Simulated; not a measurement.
The cell is built on a prototype and need not be the phase stable at ambient conditions.

Consider the following.

```
Ni
1.0
    0.00000     2.57381     2.57381
    2.57381     0.00000     2.57381
    2.57381     2.57381     0.00000
Ni
2
Direct
  0.75000   0.75000   0.75000
  0.50000   0.50000   0.50000
```

Space group of this cell: Fd-3m, diamond. The cell was relaxed by PBE-D3(BJ); by PBEsol its mean pressure is -7.0 GPa.

Signs of the converged moments (0: under 0.4 μB), in the order of the atoms: + +.

All runs by the program, plane waves and PAW, couplings at constrained moments in the imposed ferromagnetic order; the base is PBEsol.

Convention: E = −Σ J_ij e_i·e_j over ordered pairs i ≠ j of unit vectors, so each pair counts twice and J > 0 favours parallel moments.

```
run                     moment of Ni1 (μB, in a sphere of 0.41 times the shortest bond)  J to Ni2 at 2.23 Å in the base (meV)  mean-field T (K)  Tyablikov T (K)
----------------------  ---------------------------------------------------------------  ------------------------------------  ----------------  ---------------
base                                                                               0.83                                  35.4              1059              547
LDA in place of PBEsol                                                              ___                                   ___               ___              ___
PBE in place of PBEsol                                                             0.83                                  35.4              1058              ___
```

### Question
Some entries are withheld; supply them.

### Answer

- LDA in place of PBEsol, moment of Ni1 (μB, in a sphere of 0.41 times the shortest bond): 0.80
- LDA in place of PBEsol, J to Ni2 at 2.23 Å in the base (meV): 33.8
- LDA in place of PBEsol, mean-field T (K): 1007
- LDA in place of PBEsol, Tyablikov T (K): 516
- PBE in place of PBEsol, Tyablikov T (K): 545
